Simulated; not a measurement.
## Cu3SbS4 under a change: uniaxial strain ε_xx = +0.75 %

The parent structure is Cu3SbS4 (space group I-42m, No. 121; a = 5.3398 Å, c = 10.6351 Å). Axes: x, y, z lie along a, b, c of the conventional cell.

Now apply this change: uniaxial strain ε_xx = +0.75 %, all other strain components held at zero, atoms relaxed at fixed cell.

Computed with PBEsol, no SOC. Settings: 12×12×12 k-points, 0.05 eV Fermi–Dirac smearing.

```json
[
 {"quantity": "space group", "base": "I-42m (No. 121)", "changed": "I222 (No. 23)", "shift": "–"},
 {"quantity": "shortest interatomic distance", "base": "2.260 Å", "changed": "2.265 Å", "shift": "+0.005 Å"},
 {"quantity": "energy relative to the base (free energy F)", "base": "0 meV/atom", "changed": "+0.4 meV/atom", "shift": "+0.4 meV/atom"},
 {"quantity": "pressure (mean of the normal stresses, compression positive)", "base": "0.0 GPa", "changed": "-0.6 GPa", "shift": "-0.6 GPa"},
 {"quantity": "band gap", "base": "zero", "changed": "zero", "shift": "–"},
 {"quantity": "stress (xx, yy, zz, yz, xz, xy; compression positive) (rough)", "base": "–", "changed": "(-0.8, -0.5, -0.5, 0.0, 0.0, 0.0) GPa", "shift": "–"}
]
```

Final structure:

```yaml
crystal:
  lattice:
    - [-2.68994, 2.66991, 5.31753]
    - [2.68994, -2.66991, 5.31753]
    - [2.68994, 2.66991, -5.31753]
  atoms:
    - { symbol: S, position: [0.59903, 0.59924, 0.46592] }
    - { symbol: S, position: [0.40097, 0.86689, 0.00021] }
    - { symbol: S, position: [0.13332, 0.13311, 0.53408] }
    - { symbol: S, position: [0.86668, 0.40076, 0.99979] }
    - { symbol: Sb, position: [0.00000, 0.00000, 0.00000] }
    - { symbol: Cu, position: [0.24993, 0.74993, 0.50000] }
    - { symbol: Cu, position: [0.75007, 0.25007, 0.50000] }
    - { symbol: Cu, position: [0.50000, 0.50000, 0.00000] }
```

Without a gap, meshes like the base's 12×12×12 leave anisotropic stresses uncertain by several tenths of a GPa, and small strain energies with them. With Sb present, leaving out spin-orbit coupling can change the band edges. No phonon test of stability was made. The final runs are not spin-polarised.
